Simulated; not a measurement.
Base system: ZrS₂ in the CdI2 type structure (space group P-3m1, No. 164; layered, stacked along the Cartesian z axis).

```xyz
3
Lattice="3.5781 0.0000 0.0000 -1.7890 3.0987 0.0000 0.0000 0.0000 5.5401" Properties=species:S:1:pos:R:3 pbc="T T T"
Zr     0.0000     0.0000     0.0000
S      0.0000     2.0658     1.4667
S      1.7890     1.0329     4.0735
```

Cartesian axes are those of the cell as printed.

Computed with PBEsol-D3(BJ), scalar-relativistic without spin-orbit coupling.

Before the change:

- Gap character: indirect, Γ → L
- Pressure: 0.00 GPa
- Valence-band top at Γ: 0.00, -0.35, -0.35 eV

Now apply this change: uniaxial strain ε_zz = +2.50 %, all other strain components held at zero; the atoms relax in the strained cell.

What does the calculation give for the largest internal atomic displacement after the change?

The largest internal atomic displacement amounts to 0.030 Å.

What does the calculation give for the gap character after the change?

The gap character remains indirect, Γ → L.

How does this affect the pressure?

The pressure (mean of the normal stresses, compression positive) goes from zero to -0.65 GPa.

How does this affect the valence-band top at Γ?

The valence-band top at Γ (three highest levels, from the VBM) changes from 0.00, -0.35, -0.35 eV to 0.00, -0.19, -0.19 eV.

Whether these cells are dynamically stable was not tested. The zero or small gap of ZrS2 can change with the level of theory.
